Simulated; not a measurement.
## Amorphous Si24C40

Preparation: random packing, a CHGNet melt and quench, and a DFT relaxation. The hot cell started wider than the set density and was brought back towards it in steps. It is the lowest in DFT energy of 2 quenches. It is a model cell: composition and starting density were chosen by hand, and all elements were melted together. No dispersion term was used. It was annealed in between by ab initio MD, 81 steps of 1.5 fs from 1925 K.

Methods: PBE, scalar-relativistic without spin-orbit coupling; r2SCAN, scalar-relativistic without spin-orbit coupling. Geometry, pressure, stress and energy are those of the PBE run. Its sampling: a 2×2×2 Γ-centred mesh; Fermi-Dirac width 0.05 eV; no spin polarisation. Other functionals are single points at the zone centre (r2SCAN at 500 eV), free to take moments where seeds were set. So small a spacing is near the smearing width and the bands' dispersion over the mesh, so it is a value of this cell and mesh.

* **Number of atoms in the cell**: 64
* **Density (volume relaxed, without dispersion)**: 2.85 g/cm³
* **Volume per atom**: 10.50 Å³
* **Pressure on a 2×2×2 Γ-centred mesh**: 0.02 GPa
* **Largest force and stress component on that mesh (the relaxation ran on one k-point at (1/4, 1/4, 1/4))**: 0.21 eV/Å and 0.1 GPa
* **Energy relative to 6H silicon carbide + graphite (lowest mix at this level among the phases computed, not always the ambient ones)**: 683 meV/atom
* **Gap on a 2×2×2 Γ-centred mesh (PBE)**: 0.16 eV
* **Gap at the zone centre (PBE)**: 0.31 eV
* **Level spacing at the Fermi energy at the zone centre (r2SCAN, a state with unpaired spins)**: 0.56 eV

Neighbours within Si-Si 2.66 Å, Si-C 2.26 Å, C-C 1.83 Å count as bonded.

```
Property                                               Result
-----------------------  ------------------------------------
Mean coordination of Si  4.33 (1 with 3, 14 with 4, 9 with 5)
Mean coordination of C            3.65 (14 with 3, 26 with 4)
Mean Si-C bond           1.919 Å (spread 0.077 Å, 84 counted)
Mean C-C bond            1.519 Å (spread 0.089 Å, 31 counted)
```

Its density started from a set value of 3.04 g/cm³. The quench (nominally 860 K/ps over its main leg) was far faster than any real one, so the model tends to hold more defects than a real film. One small periodic cell is one sample of the glass; other quenches scatter about these values. Volume and shape were free in the relaxation. On a 2×2×2 Γ-centred mesh force components of up to 0.21 eV/Å stay, since the relaxation ran on one k-point at (1/4, 1/4, 1/4).
